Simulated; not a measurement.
The parent structure is TiN in the rock salt structure (space group Fm-3m, No. 225; a = 4.247 Å; relaxed with 0.1 eV smearing). Axes: x, y, z lie along the cube axes.

(Cell as relaxed with PBE.)

Levels (PAW, earlier PAW set): PBE (420 eV, scalar-relativistic without spin-orbit coupling); r2SCAN (500 eV, spin-orbit coupling left out).

Each level relaxes its own structure.

```tsv
base	PBE	r2SCAN
volume per atom	9.58 Å³	9.49 Å³
lattice parameter a	4.247 Å	4.234 Å
band gap	zero	zero
```

It is then changed as follows: biaxial strain −0.64 %, plane normal [110], relaxed out of plane (Cartesian); in-plane vectors clamped, the third vector and the atoms free.

| quantity | PBE | r2SCAN |
|---|---|---|
| mean in-plane stress (compression positive) | +3.8 GPa | +4.1 GPa |
| shortest interatomic distance | 2.110 Å | 2.103 Å |
| out-of-plane strain | +0.39 % | +0.39 % |
| energy relative to the base (free energy F) | +1.4 meV/atom | +1.5 meV/atom |

PBE's in-plane stress lies 0.3 GPa below r2SCAN's; PBE's shortest interatomic distance lies 0.007 Å above r2SCAN's (0.3 %); the two agree on the out-of-plane strain. Neither level is exact; r2SCAN is the comparison here, not a measurement.

Whether these cells are dynamically stable was not tested. The final runs are not spin-polarised. An odd electron count without spin: TiN.
